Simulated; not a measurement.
Start from ZnSe in the zinc blende structure (space group F-43m, No. 216; a = 5.6661 Å). Axes: x, y, z lie along the cube axes.

Levels (PAW, earlier PAW set): r2SCAN (500 eV, no spin-orbit coupling); HSE06 (420 eV, without spin-orbit coupling).

Its gap is 1.86 eV with r2SCAN and 2.42 eV with HSE06.

The change: strain tensor (xx, yy, zz, yz, xz, xy) = (−0.91, −1.17, +0.80, +2.12, −0.41, +0.30) %; the atoms relax in the strained cell.

With r2SCAN the gap becomes 1.76 eV.

Question: If the HSE06 correction stayed the same, what would the HSE06 gap be, and what does the HSE06 run give?

Answer: A rigid correction of +0.56 eV gives 2.32 eV. The HSE06 run gives 2.31 eV, so the two effects roughly add.

Single points use the geometry relaxed with r2SCAN. No phonon test of stability was made.
